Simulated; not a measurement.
Levels about the gap of amorphous Si27N40B4 (71 atoms in a cell of 783 Å³, 2.89 g/cm³; zone centre alone, so wide bands show as single levels with stretches between that a denser mesh fills), at the geometry that PBE relaxed, where it gives 3.0 GPa on a denser mesh. The participation number counts the atoms over which a state spreads; weights are charges in smoothed Voronoi cells. The levels come from a single point, so bond lengths are those of that geometry. Method of the levels: PBE, scalar-relativistic without spin-orbit coupling. Sampling: the zone centre alone; Fermi-Dirac width 0.02 eV; no spin polarisation. At PBE the levels at the filled edge of the gap are localised (band-tail or defect states), and the nearest spread-out levels lie 2.6 eV apart at the zone centre.

A CHGNet melt-quench gave the starting glass, which DFT then relaxed. N atoms were pushed apart under 1.9 Å during the dynamics, to hinder bonds among them. The hot cell started wider than the set density and was brought back towards it in steps. It is the lowest in DFT energy of 2 quenches. It is a model cell: composition and starting density were chosen by hand, and all elements were melted together. No dispersion term was used. Its density started from a set value of 2.89 and ended at 2.89 g/cm³. The simulated quench (nominally 450 K/ps over its main leg) is rapid and tends to freeze in more defects than a deposited or slowly cooled glass has. Values belong to this one cell and scatter from quench to quench. The volume was held where the preparation left it, at a PBE pressure of 3.0 GPa. Stress components on the final sampling reach 4.3 GPa. On a 2×2×2 Γ-centred mesh force components of up to 0.13 eV/Å stay, since the relaxation ran on the zone centre alone.

```
E - E(highest filled), eV  filling  participation number        largest on  weight N  weight Si  weight B
-------------------------  -------  --------------------  ----------------  --------  ---------  --------
-0.77                       filled                  29.6   N, 3 neighbours      0.89       0.10      0.01
-0.73                       filled                  24.2   N, 3 neighbours      0.89       0.09      0.02
-0.70                       filled                  25.1   N, 3 neighbours      0.88       0.09      0.02
-0.60                       filled                  15.6   N, 3 neighbours      0.89       0.10      0.01
-0.38                       filled                  18.5   N, 3 neighbours      0.90       0.09      0.01
-0.29                       filled                  13.9   N, 3 neighbours      0.90       0.08      0.02
0.00                        filled                   8.3   N, 3 neighbours      0.90       0.09      0.01
2.27                         empty                  21.9  Si, 3 neighbours      0.50       0.48      0.02
2.72                         empty                  11.7  Si, 3 neighbours      0.44       0.52      0.03
3.17                         empty                  20.1  Si, 4 neighbours      0.45       0.50      0.05
3.41                         empty                  27.9   B, 3 neighbours      0.44       0.34      0.22
3.57                         empty                  37.9  Si, 4 neighbours      0.44       0.50      0.06
3.76                         empty                  35.8  Si, 3 neighbours      0.45       0.53      0.02
3.81                         empty                  33.0  Si, 4 neighbours      0.45       0.39      0.16
```

Most localised among these is the filled level at +0.00 eV, on a N atom, which has 3 neighbours (Si 1.66 Å, Si 1.71 Å, Si 1.73 Å).
